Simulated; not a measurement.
Defect calculation: Mo vacancy (V_Mo) in bcc Mo

Level of theory: PBE, PAW (plane waves to 420 eV). Cell and caveats: 54-site cell; 4×4×4 shifted k-points; start: the Mo site; energies good to tenths of an eV; the relaxation kept the symmetry of the starting site.

Neighbours after relaxation, in Å: of the emptied site: Mo 2.72, Mo 2.72, Mo 2.72, Mo 2.72, Mo 2.72, Mo 2.72, Mo 2.72, Mo 2.72 (the whole first shell of a bcc site).

Formation energies E_f are those of the neutral cell. Chemical conditions: host crystal and elements as references (Δμ(Mo) = 0.00 eV; only phases computed here count, gases as isolated molecules at 0 K). Reference phases: Mo: bcc Mo.

```csv
charge,moment (μB),point group,largest move off a lattice site (Å),"E_f, host crystal and elements as references (eV)"
0,not spin-polarised,Oh,0.03,2.96
```

Point groups are those of the whole cell at tolerances of 0.03 and 0.1 Å ("near" where only the looser one holds); none is given for unsettled states.

All states together cost about 12 core-minutes (a rough figure).
